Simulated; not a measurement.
Consider the energy of the reaction as written. Reaction: 4 cell B → cell A. Negative: the products are lower in energy.

Cell A: a slab of SiC (3C, zinc blende, F-43m) cut along (100), 112 atoms, rectangular cell of 6.19 × 12.39 Å (76.7 Å²), symmetry Pma2 within 0.02 Å, 13.0 Å thick under 16 Å of vacuum, in-plane vectors held at the crystal's; planes from bottom to top: H8 | C8H8 | Si8 | C8 | Si8 | C8 | Si8 | C8 | Si8 | C8 | Si8 | C8 | Si8, its two faces unlike (dipole correction applied); added, foreign or displaced atoms, below the bottom plane and within the planes: four times Si bound to 2 C at 1.92 Å; eight times H bound to 1 C at 1.09 Å; eight times H bound to 1 C at 1.08 Å; spin state with PBE: net moment 0.0 μB a cell, k-point mesh 4×2×1.
```xyz
112
Lattice="6.1939 0.0000 0.0000 0.0000 12.3877 0.0000 0.0000 0.0000 28.8309" Properties=species:S:1:pos:R:3 pbc="T T T"
C     -0.0014     0.6420     8.7122
Si     1.5471     0.7747     9.7697
C      1.5472     2.3299    10.8549
Si    -0.0013     2.3357    11.9498
C     -0.0014     0.7766    13.0283
Si     1.5471     0.7747    14.1162
C      1.5470     2.3369    15.1929
Si    -0.0014     2.3336    16.2738
C     -0.0014     0.7746    17.3171
Si     1.5471     0.7746    18.3863
C      1.5471     2.2638    19.4884
Si    -0.0014     2.2555    20.5912
C     -0.0016     3.7396     8.6989
Si     1.5469     3.8743     9.7572
C      1.5471     5.4255    10.8447
Si    -0.0014     5.4313    11.9417
C     -0.0014     3.8922    13.0399
Si     1.5471     3.8963    14.1350
C      1.5471     5.4403    15.2574
Si    -0.0014     5.4455    16.3640
C     -0.0014     3.8694    17.3962
Si     1.5470     3.8429    18.4792
C      1.5471     5.3340    19.6963
Si    -0.0014     4.8850    20.7391
C     -0.0012     6.8375     8.6883
Si     1.5472     6.9686     9.7476
C      1.5471     8.5116    10.8447
Si    -0.0014     8.5111    11.9416
C     -0.0013     6.9704    13.0443
Si     1.5471     6.9686    14.1444
C      1.5472     8.4967    15.2574
Si    -0.0013     8.4913    16.3640
C     -0.0014     6.9684    17.5323
Si     1.5470     6.9685    18.6635
C      1.5471     8.6032    19.6956
Si    -0.0013     9.0515    20.7388
C     -0.0014     9.9339     8.6981
Si     1.5472    10.0629     9.7572
C      1.5471    11.6072    10.8550
Si    -0.0014    11.6069    11.9499
C     -0.0013    10.0486    13.0398
Si     1.5471    10.0407    14.1350
C      1.5471    11.6003    15.1928
Si    -0.0014    11.6033    16.2737
C     -0.0014    10.0675    17.3959
Si     1.5470    10.0944    18.4788
C      1.5470    11.6731    19.4883
Si    -0.0013    11.6815    20.5913
C      3.0956     0.9074     8.7120
Si     4.6440     0.7747     9.7698
C      4.6440     2.3299    10.8550
Si     3.0956     2.3302    11.9499
C      3.0955     0.7729    13.0284
Si     4.6440     0.7747    14.1162
C      4.6440     2.3369    15.1929
Si     3.0955     2.3338    16.2738
C      3.0955     0.7748    17.3171
Si     4.6440     0.7746    18.3863
C      4.6440     2.2638    19.4884
Si     3.0955     2.2556    20.5910
C      3.0954     4.0033     8.6980
Si     4.6439     3.8743     9.7573
C      4.6440     5.4255    10.8447
Si     3.0956     5.4261    11.9416
C      3.0955     3.8885    13.0398
Si     4.6440     3.8963    14.1350
C      4.6440     5.4403    15.2574
Si     3.0955     5.4458    16.3641
C      3.0955     3.8696    17.3963
Si     4.6441     3.8429    18.4792
C      4.6440     5.3341    19.6963
Si     3.0956     4.8844    20.7388
C      3.0957     7.0997     8.6883
Si     4.6441     6.9686     9.7476
C      4.6440     8.5117    10.8447
Si     3.0956     8.5058    11.9416
C      3.0956     6.9667    13.0442
Si     4.6440     6.9686    14.1444
C      4.6440     8.4967    15.2573
Si     3.0956     8.4916    16.3641
C      3.0956     6.9686    17.5325
Si     4.6442     6.9686    18.6635
C      4.6440     8.6032    19.6957
Si     3.0955     9.0520    20.7384
C      3.0957    10.1975     8.6990
Si     4.6440    10.0629     9.7573
C      4.6440    11.6072    10.8551
Si     3.0955    11.6015    11.9500
C      3.0956    10.0449    13.0398
Si     4.6441    10.0408    14.1350
C      4.6440    11.6003    15.1928
Si     3.0956    11.6036    16.2737
C      3.0956    10.0679    17.3960
Si     4.6441    10.0944    18.4788
C      4.6441    11.6731    19.4884
Si     3.0955    11.6813    20.5909
H      6.1923     1.2474     7.8012
H     -0.0013    -0.3784     8.3477
H      6.1922     4.3460     7.7886
H     -0.0018     2.7198     8.3325
H      6.1929     7.4477     7.7804
H     -0.0011     5.8193     8.3169
H      6.1924    10.5447     7.7905
H     -0.0015     8.9158     8.3268
H      3.0957     0.3021     7.8009
H      3.0955     1.9279     8.3477
H      3.0954     3.3927     7.7902
H      3.0955     5.0214     8.3269
H      3.0955     6.4896     7.7803
H      3.0957     8.1179     8.3170
H      3.0959     9.5912     7.7886
H      3.0957    11.2174     8.3328
```

Cell B: a slab of SiC (3C, zinc blende, F-43m) cut along (100), 28 atoms, rectangular cell of 3.10 × 6.19 Å (19.2 Å²), symmetry Pmm2 within 0.02 Å, 12.7 Å thick under 16 Å of vacuum, in-plane vectors held at the crystal's; planes from bottom to top: H4 | C2 | Si2 | C2 | Si2 | C2 | Si2 | C2 | Si2 | C2 | Si2 | C2 | Si2, its two faces unlike (dipole correction applied); added, foreign or displaced atoms, below the bottom plane: four times H bound to 1 C at 1.08 Å; spin state with PBE: run without spin, k-point mesh 10×5×1.
```yaml
crystal:
  lattice:
    - [3.09693, 0.00000, 0.00000]
    - [0.00000, 6.19386, 0.00000]
    - [0.00000, 0.00000, 28.71015]
  atoms:
    - { symbol: C, position: [0.00000, 0.12500, 0.30308] }
    - { symbol: Si, position: [0.50000, 0.12500, 0.33998] }
    - { symbol: C, position: [0.50000, 0.37519, 0.37793] }
    - { symbol: Si, position: [0.00000, 0.37513, 0.41609] }
    - { symbol: C, position: [0.00000, 0.12500, 0.45413] }
    - { symbol: Si, position: [0.50000, 0.12500, 0.49223] }
    - { symbol: C, position: [0.50000, 0.37430, 0.53049] }
    - { symbol: Si, position: [0.00000, 0.37376, 0.56864] }
    - { symbol: C, position: [0.00000, 0.12500, 0.60725] }
    - { symbol: Si, position: [0.50000, 0.12500, 0.64556] }
    - { symbol: C, position: [0.50000, 0.37686, 0.68269] }
    - { symbol: Si, position: [0.00000, 0.40571, 0.72108] }
    - { symbol: C, position: [0.00000, 0.62500, 0.30297] }
    - { symbol: Si, position: [0.50000, 0.62500, 0.33988] }
    - { symbol: C, position: [0.50000, 0.87481, 0.37793] }
    - { symbol: Si, position: [0.00000, 0.87487, 0.41609] }
    - { symbol: C, position: [0.00000, 0.62500, 0.45430] }
    - { symbol: Si, position: [0.50000, 0.62500, 0.49247] }
    - { symbol: C, position: [0.50000, 0.87570, 0.53049] }
    - { symbol: Si, position: [0.00000, 0.87624, 0.56864] }
    - { symbol: C, position: [0.00000, 0.62500, 0.60623] }
    - { symbol: Si, position: [0.50000, 0.62500, 0.64405] }
    - { symbol: C, position: [0.50000, 0.87314, 0.68269] }
    - { symbol: Si, position: [0.00000, 0.84429, 0.72108] }
    - { symbol: H, position: [0.99992, 0.26079, 0.27930] }
    - { symbol: H, position: [0.00008, 0.98921, 0.27930] }
    - { symbol: H, position: [0.99992, 0.76076, 0.27918] }
    - { symbol: H, position: [0.00008, 0.48924, 0.27918] }
```

Computed with an electronic-structure code (plane waves, PAW), the program's default PAW set, cutoff 420 eV. The structures are at rest with PBE, within the held lattices. Neutral cells; Fermi-Dirac smearing of at most 0.05 eV in the solids, energies taken to zero width. Larger cells are relaxed from a start prepared with the learned potential CHGNet, on a coarser mesh till forces fall under 0.03 eV/Å, which some starts already meet. A dispersion term (D3(BJ), or D4 for r2SCAN) was computed beside these levels and is taken off wherever the name lacks it. Static lattices, no vibrational contributions. No structure search was made; lower ones may exist. No search over spin orders was made beyond those shown. No correction for cell size. The cells' k-point meshes differ in density, so the last digit is unsettled. Cell B has symmetry Pmm2 within 0.02 Å and got no random move, so less symmetric positions, which may lie lower, weren't tried.

Problem. Give the value at the level PBE.

Solution. -0.69 eV, for 4 cell B → cell A.

The program is a quantum-chemistry and plane-wave code.
